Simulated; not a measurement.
PbI2, thickness series

Start from PbI$_{2}$ in the CdI2 type structure (space group P-3m1, No. 164; a = 4.439 Å, c = 6.741 Å; layered).

Free-standing slabs (3 atom(s) a layer) normal to the stacking axis with 15 Å of vacuum; in-plane cell relaxed.

Levels (PAW): PBEsol-D3(BJ) (420 eV, without spin-orbit coupling); r2SCAN (500 eV, spin-orbit coupling left out); HSE06 (420 eV, spin-orbit coupling left out).

Band gaps by level, all at the geometries relaxed with PBEsol-D3(BJ):

```tsv
case	PBEsol-D3(BJ)	r2SCAN	HSE06
base	1.92 eV	2.42 eV	2.69 eV
1 layer	2.52 eV	___	3.33 eV
2 layers	2.29 eV	___	___
```

Question: Complete the table.

Answer: 
- 1 layer, r2SCAN: 3.04 eV
- 2 layers, r2SCAN: 2.79 eV
- 2 layers, HSE06: 3.08 eV

Single points use the geometry relaxed with PBEsol-D3(BJ). HSE06 gaps are upper bounds (no full band path). With I and Pb present, leaving out spin-orbit coupling can change the band edges. Whether these cells are dynamically stable was not tested.
